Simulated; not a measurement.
Time series of an NVE run of MoTe2 (2H layers), cell Te48Mo24, with the crystal as the starting point [in the run: it stayed crystalline; density 7.83 g/cm³]. Calculation: PBE + D3(BJ), large-core Te (plane waves, PAW). Free energies are counted from the first row's. On the run's last frame a denser k-mesh moved the forces by 0.068 eV/Å rms, the static pressure by -0.33 GPa and the free energy by -17 meV/atom, which is about how far such values are converged.

| t (fs) | F − F0 (eV) | E_kin (eV) | P (GPa) | gap at the supercell's Γ (eV) |
|---|---|---|---|---|
| 0.0 | 0.000 | 2.465 | 0.24 | 0.74 |
| 60.0 | -0.026 | 2.491 | -0.25 | 0.65 |
| 120.0 | -0.197 | 2.662 | 0.10 | 0.70 |
| 180.0 | -0.151 | 2.616 | 0.17 | 0.71 |
| 240.0 | -0.153 | 2.618 | -0.25 | 0.69 |
| 300.0 | -0.318 | 2.783 | 0.05 | 0.73 |
| 360.0 | -0.131 | 2.596 | 0.18 | 0.69 |
| 420.0 | -0.159 | 2.624 | -0.14 | 0.73 |
| 480.0 | -0.157 | 2.621 | -0.01 | 0.73 |
| 540.0 | -0.497 | 2.961 | 0.12 | 0.71 |
| 600.0 | -0.110 | 2.576 | -0.07 | 0.74 |
| 660.0 | -0.044 | 2.510 | -0.07 | 0.65 |
| 720.0 | -0.020 | 2.486 | 0.22 | 0.70 |
| 780.0 | 0.016 | 2.449 | 0.05 | 0.74 |
| 840.0 | -0.166 | 2.630 | -0.20 | 0.72 |
| 900.0 | -0.384 | 2.849 | 0.14 | 0.74 |
| 960.0 | -0.229 | 2.693 | 0.03 | 0.68 |
| 1020.0 | -0.096 | 2.560 | -0.16 | 0.71 |
| 1080.0 | -0.452 | 2.917 | 0.09 | 0.65 |
| 1140.0 | -0.044 | 2.509 | 0.07 | 0.71 |
| 1200.0 | 0.039 | 2.427 | -0.10 | 0.71 |
| 1260.0 | -0.389 | 2.854 | 0.08 | 0.61 |
| 1320.0 | -0.007 | 2.472 | 0.09 | 0.66 |
| 1380.0 | -0.069 | 2.534 | -0.15 | 0.69 |
| 1440.0 | -0.369 | 2.834 | 0.03 | 0.72 |
| 1500.0 | 0.075 | 2.390 | 0.17 | 0.71 |
| 1560.0 | 0.118 | 2.347 | -0.05 | 0.63 |
| 1620.0 | -0.348 | 2.813 | 0.05 | 0.74 |
| 1680.0 | -0.105 | 2.570 | 0.07 | 0.66 |
| 1740.0 | -0.278 | 2.742 | -0.10 | 0.72 |
| 1800.0 | -0.167 | 2.631 | 0.03 | 0.65 |
| 1860.0 | -0.086 | 2.551 | 0.06 | 0.70 |
| 1920.0 | -0.576 | 3.040 | -0.07 | 0.76 |
| 1980.0 | -0.087 | 2.551 | -0.05 | 0.68 |
| 2040.0 | -0.274 | 2.738 | 0.07 | 0.75 |
| 2100.0 | 0.046 | 2.419 | 0.07 | 0.66 |
| 2160.0 | -0.030 | 2.495 | -0.04 | 0.72 |
| 2220.0 | -0.077 | 2.542 | 0.11 | 0.67 |
| 2280.0 | 0.193 | 2.273 | 0.11 | 0.66 |
| 2340.0 | -0.386 | 2.851 | -0.11 | 0.70 |
| 2400.0 | -0.087 | 2.551 | -0.01 | 0.68 |
| 2460.0 | -0.360 | 2.824 | 0.04 | 0.71 |
| 2520.0 | -0.061 | 2.526 | 0.02 | 0.69 |
| 2580.0 | -0.404 | 2.868 | -0.18 | 0.66 |
| 2640.0 | 0.091 | 2.374 | 0.23 | 0.68 |

Estimate the mean temperature and pressure of the run and judge its energy conservation.

With 3N − 3 = 213 degrees of freedom, T = 2⟨E_kin⟩/((3N − 3)k_B) = 287 K over all steps; mean pressure 0.01 GPa; F + E_kin drifts by 0.00 meV/atom per ps, negligible against the kinetic energy of 37 meV/atom. The gap at the supercell's Γ point averages 0.70 eV.
